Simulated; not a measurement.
ZnGa₂Te₄ (I-4, No. 82, 7 atoms in the cell; start mp-15777) was calculated with PBEsol (plane waves, PAW).

Settings: plane-wave cutoff 500 eV, 10×10×10 k mesh, Fermi–Dirac smearing 0.05 eV, scalar-relativistic PAW data made under PBE.

Cell (relaxed at this level):

Space group I-4 (No. 82); a = b = 5.928 Å, c = 11.783 Å, α = β = γ = 90.00°

| atom | site | symmetry | x | y | z |
|---|---|---|---|---|---|
| Zn | 2a | -4.. | 0.0000 | 0.0000 | 0.0000 |
| Ga | 2b | -4.. | 0.0000 | 0.0000 | 0.5000 |
| Ga | 2d | -4.. | 0.5000 | 0.0000 | 0.2500 |
| Te | 8g | 1 | 0.2293 | 0.2695 | 0.3652 |
(The calculation used a cell of 7 atoms; values per cell refer to that cell.)

Problem. Predict the band gap.

Solution. 
band gap: 0.95 eV (on the SCF k mesh)

Note: the relaxation could not lower the start's symmetry, so the cell can be a saddle point above a distorted one.

Spin–orbit coupling is not included; with these elements it can move the gap by several tenths of an eV or more.

Computed values are for the static lattice.

Computing time: around 23 core-minutes (rough).

A start named mp-… is a Materials Project structure, which need not be a measured phase.

The program is a code for electronic structure.
